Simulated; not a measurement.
Consider Ge in the diamond structure (space group Fd-3m, No. 227; a = 5.762 Å). Axes: x, y, z lie along the cube axes.

The values are results of PBE (PAW, no spin-orbit coupling), not measurements.

Strains are applied to the cell and any free atomic positions relax.

One change was made to it. Results:

The energy increases by 3.0 meV/atom; the pressure (mean of the normal stresses, compression positive) goes from zero to -1.1 GPa; the shortest interatomic distance grows by 0.0316 bohr (4.715 bohr → 4.746 bohr).

Q: Which change produced these results?
A. uniaxial strain ε_zz = −0.50 %
B. uniaxial strain ε_zz = +0.50 %
C. uniaxial strain ε_zz = +2.00 %

A: C, uniaxial strain ε_zz = +2.00 %. For comparison, the energy relative to the base in the other runs: uniaxial strain ε_zz = +0.50 % gives +0.2 meV/atom; uniaxial strain ε_zz = −0.50 % gives +0.2 meV/atom.

No phonon test of stability was made. Gaps under 0.05 eV, about the width of the smearing, are given as zero.
